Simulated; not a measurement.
Rock-salt ZnSe (model structure) (like a known high-pressure phase)

Calculation: PBEsol (plane waves, PAW).

Numerical settings: plane-wave cutoff 500 eV, 14×14×14 k mesh, Fermi–Dirac smearing 0.05 eV, scalar-relativistic PAW data made under PBE.

Cell (relaxed at this level):

```cif
data_SeZn
_chemical_formula_sum 'Zn1 Se1'
_space_group_name_H-M_alt 'P 1'
_space_group_IT_number 1
_cell_length_a 3.72651
_cell_length_b 3.72651
_cell_length_c 3.72651
_cell_angle_alpha 60.000
_cell_angle_beta 60.000
_cell_angle_gamma 60.000
loop_
_space_group_symop_operation_xyz
  'x, y, z'
loop_
_atom_site_label
_atom_site_type_symbol
_atom_site_fract_x
_atom_site_fract_y
_atom_site_fract_z
_atom_site_occupancy
Zn1 Zn 0.00000 0.00000 0.00000 1
Se1 Se 0.50000 0.50000 0.50000 1
```

```json
{
  "band_gap": "none"
}
```

Spin–orbit coupling is not included.

The computed numbers hold no vibrational or temperature effects.

The result took very roughly 30 core-seconds.

A model structure was made by putting elements into a prototype or built by hand; it is no filed structure, need not be a known phase, and can be a saddle point held by its symmetry.
